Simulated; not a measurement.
The starting structures come from a database of crystals and need not be the phases stable at ambient conditions.

Here is the system:

```yaml
crystal:
  lattice:
    - [3.88603, 0.00000, 0.00000]
    - [-1.94302, 3.36540, 0.00000]
    - [1.94301, 1.12180, 6.43081]
  atoms:
    - { symbol: Ga, position: [0.12926, 0.56463, 0.30611] }
    - { symbol: Ga, position: [0.87074, 0.43537, 0.69389] }
    - { symbol: P, position: [0.88523, 0.94261, 0.17216] }
    - { symbol: P, position: [0.11477, 0.05739, 0.82784] }
```

Space group of this cell: R-3m. The cell is taken as given; by r2SCAN its mean pressure is -2.3 GPa.

Level of theory: r2SCAN (plane waves, PAW).

The current runs along the normal of the first two printed vectors; no spin-orbit coupling. Scaled by the factor s: all lengths (ions clamped). Meshes 10×10×10 and 12×12 across the current in all rows.

| s | mean pressure (GPa) | slowest mid-gap decay constant κ (1/Å) |
|---|---|---|
| 0.98 | 2.6 | ? |
| 1.00 | -2.3 | 0.095 |
| 1.02 | -6.0 | 0.088 |

Q: From the two given rows, estimate by a straight line the slowest mid-gap decay constant κ at s = 0.98, and say what the run there gives.

A: κ falls from 0.095 to 0.088 1/Å as the lengths grow, so a straight line has it rise by about as much on compression. The run gives 0.102 1/Å, which agrees with the line to within the rounding of the table.
